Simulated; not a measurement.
V2GeC, pressure series

Consider V2GeC (space group P6_3/mmc, No. 194; a = 2.969 Å, c = 12.087 Å; a cell from a computed database, its experimental status unchecked).

Cell and atoms are relaxed at each pressure.

Level of theory: PBEsol, PAW, cutoff 420 eV, without spin-orbit coupling.

Notes on the quantities. enthalpy: H = E + PV relative to the base's energy.

| case | volume per atom | c/a ratio | enthalpy |
|---|---|---|---|
| base | 11.53 Å³ | 4.071 | – |
| pressure −2 GPa | 11.65 Å³ | 4.070 | -0.14 eV/atom |
| pressure −1 GPa | 11.59 Å³ | 4.070 | -0.07 eV/atom |
| pressure 0.3 GPa | 11.52 Å³ | 4.071 | +0.02 eV/atom |
| pressure 0.7 GPa | (withheld) | 4.071 | +0.05 eV/atom |
| pressure 1.5 GPa | 11.45 Å³ | 4.072 | +0.11 eV/atom |
| pressure 3 GPa | 11.37 Å³ | 4.073 | +0.21 eV/atom |
| pressure 5 GPa | (withheld) | 4.074 | +0.36 eV/atom |
| pressure 7.5 GPa | 11.14 Å³ | 4.077 | +0.53 eV/atom |
| pressure 10 GPa | 11.03 Å³ | 4.079 | +0.70 eV/atom |

What belongs in the blanks?


- pressure 0.7 GPa, volume per atom: 11.49 Å³
- pressure 5 GPa, volume per atom: 11.26 Å³

Load acts through the strain it causes; cell and atoms are relaxed under it. Whether these cells are dynamically stable was not tested. Competing high-pressure phases were not computed. Starting moments died away, wholly or in part, for the base; another magnetic solution may exist. All final runs are without spin polarisation.
